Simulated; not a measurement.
Response to strain in SiO2

The parent structure is SiO₂ in the rutile structure (space group P4_2/mnm, No. 136).

```
SiO2
1.0
    4.19450     0.00000     0.00000
    0.00000     4.19450     0.00000
    0.00000     0.00000     2.67848
Si O
2 4
Cartesian
  0.00000   0.00000   0.00000
  2.09725   2.09725   1.33924
  1.28376   1.28376   0.00000
  3.38101   0.81349   1.33924
  0.81349   3.38101   1.33924
  2.91074   2.91074   0.00000
```

Cartesian axes are those of the cell as printed.

Strains are applied to the relaxed parent cell, with the other cell strains held at zero, and any free atomic positions relax.

Level of theory: PBEsol (plane waves to 420 eV, PAW, no spin-orbit coupling).

Candidates:
(a) uniaxial strain ε_zz = −2.40 %
(b) uniaxial strain ε_zz = −1.20 %
(c) uniaxial strain ε_zz = −3.00 %
(d) uniaxial strain ε_zz = −0.60 %
(e) uniaxial strain ε_zz = −1.80 %

Notes on the quantities. energy relative to the base: free energy F.

Question: Estimate the energy of each relative to the base, in meV/atom, and list them lowest first.

Answer: (d) uniaxial strain ε_zz = −0.60 % (+0.6 meV/atom), (b) uniaxial strain ε_zz = −1.20 % (+2.6 meV/atom), (e) uniaxial strain ε_zz = −1.80 % (+5.9 meV/atom), (a) uniaxial strain ε_zz = −2.40 % (+11 meV/atom), (c) uniaxial strain ε_zz = −3.00 % (+17 meV/atom)

Stability against distortions was not tested.

The program is an electronic-structure code.
